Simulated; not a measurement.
Take Cu in the fcc (Cu type) structure (space group Fm-3m, No. 225; a = 3.563 Å; relaxed with 0.1 eV smearing) as the base. Axes: x, y, z lie along the cube axes.

Computed with PBEsol, PAW, 420 eV (no SOC), earlier PAW set.

Strains are applied to the cell and any free atomic positions relax; under biaxial strain the out-of-plane vector relaxes too.

One change was made to it. Results:

```csv
quantity,base,after
energy relative to the base (free energy F),0 meV/atom,+11 meV/atom
shortest interatomic distance,2.520 Å,2.447 Å
```

### Question
Name the change that was made.
A) biaxial strain −0.98 %, plane normal [111], relaxed out of plane
B) uniaxial strain ε_zz = −0.54 %
C) tensor shear ε_xy = +2.89 %
D) biaxial strain −4.77 %, plane normal [111], relaxed out of plane
E) isotropic strain −0.74 %

### Answer
C, tensor shear ε_xy = +2.89 %. For comparison, the energy relative to the base in the other runs: biaxial strain −4.77 %, plane normal [111], relaxed out of plane gives +64 meV/atom; uniaxial strain ε_zz = −0.54 % gives +0.2 meV/atom; biaxial strain −0.98 %, plane normal [111], relaxed out of plane gives +2.3 meV/atom; isotropic strain −0.74 % gives +3.0 meV/atom.

No phonon test of stability was made. The final runs are not spin-polarised.
